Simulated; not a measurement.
# A computed series for BeS: response to strain

Take BeS in the zinc blende structure (space group F-43m, No. 216; a = 4.8761 Å) as the base. Axes: x, y, z lie along the cube axes.

Strains are applied to the cell and any free atomic positions relax.

Computed with PBE (plane waves to 420 eV, PAW, no spin-orbit coupling).

Notes on the quantities. pressure: mean of the normal stresses, compression positive.

| case | band gap | smallest direct gap | shortest interatomic distance | pressure |
|---|---|---|---|---|
| base | 3.15 eV | 5.61 eV | 211.1 pm | 0.00 GPa |
| tensor shear ε_xy = +1.43 % | 3.01 eV | 5.34 eV | 210.0 pm | 0.04 GPa |
| tensor shear ε_xy = +2.00 % | 2.94 eV | 5.19 eV | 209.5 pm | 0.09 GPa |
| tensor shear ε_xy = +1.71 % | 2.98 eV | 5.27 eV | 209.7 pm | 0.06 GPa |
| tensor shear ε_xy = +0.86 % | 3.07 eV | 5.47 eV | 210.4 pm | 0.01 GPa |
| tensor shear ε_xy = +0.57 % | ? | ? | ? | 0.01 GPa |
| tensor shear ε_xy = +1.14 % | 3.04 eV | 5.41 eV | 210.2 pm | 0.03 GPa |
| tensor shear ε_xy = +0.29 % | 3.12 eV | 5.57 eV | 210.9 pm | 0.00 GPa |

### Question
Complete the table.

### Answer

- tensor shear ε_xy = +0.57 %, band gap: 3.10 eV
- tensor shear ε_xy = +0.57 %, smallest direct gap: 5.52 eV
- tensor shear ε_xy = +0.57 %, shortest interatomic distance: 210.7 pm

Stability against distortions was not tested.

The program is a quantum-chemistry and plane-wave code.
